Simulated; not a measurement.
Base system: MgSe in the rock salt structure (space group Fm-3m, No. 225).

```yaml
crystal:
  lattice:
    - [0.00000, 2.69565, 2.69565]
    - [2.69565, 0.00000, 2.69565]
    - [2.69565, 2.69565, 0.00000]
  atoms:
    - { symbol: Mg, position: [0.00000, 0.00000, 0.00000] }
    - { symbol: Se, position: [0.50000, 0.50000, 0.50000] }
```

Cartesian axes are those of the cell as printed.

All numbers come from LDA, PAW, 420 eV (scalar-relativistic without spin-orbit coupling).

Base values:

* **Pressure**: 0.00 GPa
* **Band gap**: 1.72 eV
* **Electron mass**: 0.49 mₑ along k, 0.23 mₑ across (at X)

Perturbation: uniaxial strain ε_zz = +2.00 %, all other strain components held at zero; the atoms relax in the strained cell.

Question: How does this affect the pressure, band gap and electron mass?

Answer: The pressure (mean of the normal stresses, compression positive) goes from zero to -1.26 GPa; the band gap decreases by 0.124 eV (1.72 eV → 1.59 eV); the electron mass changes from 0.49 mₑ along k, 0.23 mₑ across (at X) to 0.47 mₑ along k, 0.23 mₑ across (at X).

Effective masses come from finite differences of ±0.01 Å⁻¹. Along k means along the line from Γ to the band edge. Whether these cells are dynamically stable was not tested.
